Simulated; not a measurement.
The reference is MgO in the rock salt structure (space group Fm-3m, No. 225).

```yaml
crystal:
  lattice:
    - [0.00000, 2.12687, 2.12687]
    - [2.12687, 0.00000, 2.12687]
    - [2.12687, 2.12687, 0.00000]
  atoms:
    - { symbol: O, position: [0.00000, 0.00000, 0.00000] }
    - { symbol: Mg, position: [0.50000, 0.50000, 0.50000] }
```

Cartesian axes are those of the cell as printed.

Level of theory: PBE/PAW, scalar-relativistic without spin-orbit coupling.

Now apply this change: the cell is compressed by 5.65 % along x with no lateral relaxation; the atoms relax in the strained cell.

### Question
Predict the stress tensor and what it implies for the stiffness.

### Answer
Stress of the strained cell less that of the base (GPa, compression positive):
```
  21.69    0.00    0.00
   0.00    5.70    0.00
   0.00    0.00    5.70
```

Then −Δσ_ii/ε with ε = -0.0565 gives secant stiffness values (nonlinear terms included at this strain): C11 ≈ 384 GPa, C12 ≈ 101 GPa and C13 ≈ 101 GPa.

As a check, the harmonic strain energy −½ V₀ Δσ:ε is 37 meV/atom; the computed energy rise is 33 meV/atom.

Whether these cells are dynamically stable was not tested.
